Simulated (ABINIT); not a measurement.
# A self-consistent single point of MoS2 (R3m, 3 atoms in the cell) with ABINIT

Method of the run: PBEsol, norm-conserving pseudopotentials (PseudoDojo nc-sr-04 PBEsol standard) (plane waves; ABINIT).

This input was run:

```
# MoS2, PseudoDojo nc-sr-04 PBEsol standard
pp_dirpath "./"
pseudos "Mo.upf, S.upf"
acell 3*1.0 Angstrom
rprim
         1.6028640330    0.9254139809    6.3569600000
        -1.6028640330    0.9254139809    6.3569600000
         0.0000000000   -1.8508279619    6.3569600000
natom 3
ntypat 2
znucl 42 16
typat 1 2 2
xcart
         0.0000000000   -0.0000000000    0.0944935767
         0.0000000000   -0.0000000000    8.9682404877
         0.0000000000   -0.0000000000   27.0704996679
ecut 40
occopt 3
tsmear 0.00367493
nband 18
kptopt 1
ngkpt 6 6 6
nshiftk 1
shiftk 0 0 0
nstep 100
toldfe 1.0e-09
prtwf 0
prtden 0
enunit 1
```

Log, with long lists cut:

```
 Symmetries : space group R3 m (#160); Bravais hR (rhombohedral)

 -outvars: echo values of preprocessed input variables --------
            acell      1.8897261329E+00  1.8897261329E+00  1.8897261329E+00 Bohr
             ecut      4.00000000E+01 Hartree
           enunit           1
              ixc     -116133
         kptrlatt        6    0    0      0    6    0      0    0    6
          kptrlen      3.63476886E+01
            natom           3
            nband          18
            ngfft          72      72      72
             nkpt          32
            nstep         100
             nsym           6
           ntypat           2
           occopt           3
            rprim      1.6028640330E+00  9.2541398090E-01  6.3569600000E+00
                      -1.6028640330E+00  9.2541398090E-01  6.3569600000E+00
                       0.0000000000E+00 -1.8508279619E+00  6.3569600000E+00
          spgroup         160
           toldfe      1.00000000E-09 Hartree
           tsmear      3.67493000E-03 Hartree
            typat      1  2  2
             xred      2.6219999889E-03  2.6219999889E-03  2.6219999888E-03
                       2.4884999891E-01  2.4884999891E-01  2.4884999891E-01
                       7.5114999672E-01  7.5114999672E-01  7.5114999672E-01
            znucl       42.00000   16.00000

== DATASET  1 ==================================================================

 Real(R)+Recip(G) space primitive vectors, cartesian coordinates (Bohr,Bohr^-1):
 R(1)=  3.0289741  1.7487790 12.0129134  G(1)=  0.1650724  0.0953046  0.0277479
 R(2)= -3.0289741  1.7487790 12.0129134  G(2)= -0.1650724  0.0953046  0.0277479
 R(3)=  0.0000000 -3.4975580 12.0129134  G(3)=  0.0000000 -0.1906092  0.0277479
 Unit cell volume ucvol=  3.8179486E+02 bohr^3
 Angles (23,13,12)=  2.80199769E+01  2.80199769E+01  2.80199769E+01 degrees

 getcut: wavevector=  0.0000  0.0000  0.0000  ngfft=  72  72  72
         ecut(hartree)=     40.000   => boxcut(ratio)=   2.02148

12 -116133 2 -1 1640                          pspcod,pspxc,lmax,lloc,mmax
     nproj     2     2     2

12 -116133 2 -1 1146                          pspcod,pspxc,lmax,lloc,mmax
     nproj     2     2     2

   8.68054266E+02                                ecore*ucvol(ha*bohr**3)

_setup2: Arith. and geom. avg. npw (full set) are    4613.088    4613.075

--- !BeginCycle
solver: {iscf: 7, nstep: 100, nline: 4, wfoptalg: 0, }
tolerances: {toldfe: 1.00E-09, }
...

     iter   Etot(hartree)      deltaE(h)  residm     vres2
 ETOT  1  -92.093191688569    -9.209E+01 7.665E-02 1.013E+04
 ETOT  2  -90.327844089584     1.765E+00 5.577E-02 1.052E+05
 ETOT  3  -92.381260195174    -2.053E+00 1.379E-02 1.577E+02
 ETOT  4  -92.383928552292    -2.668E-03 3.514E-03 1.355E+01
 ETOT  5  -92.384330581933    -4.020E-04 1.867E-03 1.141E+01
 ETOT  6  -92.384510799561    -1.802E-04 3.171E-03 1.702E+00
 ETOT  7  -92.384534708102    -2.391E-05 2.418E-03 8.943E-02
 ETOT  8  -92.384535484216    -7.761E-07 2.176E-03 4.812E-03
 ETOT  9  -92.384535591477    -1.073E-07 1.007E-03 1.144E-05
 ETOT 10  -92.384535591658    -1.805E-10 6.505E-04 3.746E-06
 ETOT 11  -92.384535591701    -4.334E-11 2.737E-04 4.126E-08

 At SCF step   11, etot is converged :
  for the second time, diff in etot=  4.334E-11 < toldfe=  1.000E-09

 Cartesian components of stress tensor (hartree/bohr^3)
  sigma(1 1)=  2.52515558E-04  sigma(3 2)=  3.25486166E-14
  sigma(2 2)=  2.52515558E-04  sigma(3 1)=  0.00000000E+00
  sigma(3 3)=  2.61396974E-04  sigma(2 1)=  0.00000000E+00

 ----iterations are completed or convergence reached----

 reduced coordinates (array xred) for    3 atoms
       0.002621999989      0.002621999989      0.002621999989
       0.248849998912      0.248849998912      0.248849998912
       0.751149996717      0.751149996717      0.751149996717
 cartesian forces (eV/Angstrom) at end:
    1     -0.00000000000000     0.00000000000000    -0.96921051200853
    2     -0.00000000000000     0.00000000000000     1.20484568378636
    3     -0.00000000000000    -0.00000000000000    -0.23563517177783
 frms,max,avg= 5.2138129E-01 1.2048457E+00   0.000E+00  0.000E+00 -9.773E-07 e/A
 length scales=  1.889726132886  1.889726132886  1.889726132886 bohr
              =  1.000000000000  1.000000000000  1.000000000000 angstroms
 Fermi (or HOMO) energy (eV) =   7.69597   Average Vxc (eV)= -10.86456
 Eigenvalues (   eV  ) for nkpt=  32  k points:
 kpt#   1, nband= 18, wtk=  0.00463, kpt=  0.0000  0.0000  0.0000 (reduced coord)
 -53.86295  -27.92619  -27.85009  -27.85009   -6.91298   -5.55500    1.15114    4.16769
   4.16769    5.92460    6.59106    7.00319    7.00319    7.74300    7.74300   10.87749
  10.87749   13.80263
 prteigrs : prtvol=0 or 1, do not print more k-points.

--- !EnergyTerms
comment             : Components of total free energy in Hartree
kinetic             :  2.98087420650934E+01
hartree             :  2.78040391470915E+01
xc                  : -1.64987624447688E+01
Ewald energy        : -5.83141877194313E+01
psp_core            :  2.27361434042851E+00
local_psp           : -8.90687522809395E+01
non_local_psp       :  1.16118651177495E+01
internal            : -9.23834417747767E+01
'-kT*entropy'       : -1.09381692459891E-03
total_energy        : -9.23845355917013E+01
total_energy_eV     : -2.51391106071361E+03
band_energy         : -8.70728249790970E+00
...

-Cartesian components of stress tensor (GPa)         [Pressure= -7.5164E+00 GPa]
- sigma(1 1)=  7.42926296E+00  sigma(3 2)=  9.57613200E-10
- sigma(2 2)=  7.42926296E+00  sigma(3 1)=  0.00000000E+00
- sigma(3 3)=  7.69056320E+00  sigma(2 1)=  0.00000000E+00

 Calculation completed.
```

The run converged in 11 iterations.

The starting cell comes from a database of computed structures (which also holds hypothetical and non-ambient phases and stackings), without a prior relaxation at this level. Its lattice was rescaled by up to half a per cent. The Mo atom was moved a little off its site along the stacking axis on purpose, which lowers the symmetry from R-3m to R3m. Mo is octahedrally coordinated here (1T-type layers), and the run gives a metal with partly filled bands. This is not the semiconducting 3R phase, which is also R3m but has trigonal-prismatic Mo. Spin polarisation is off. With a pressure of about -8 GPa the cell is away from its equilibrium volume at this level. Forces in this geometry exceed 1 eV/Å.

Cost on one core of a shared machine: roughly 2 min.
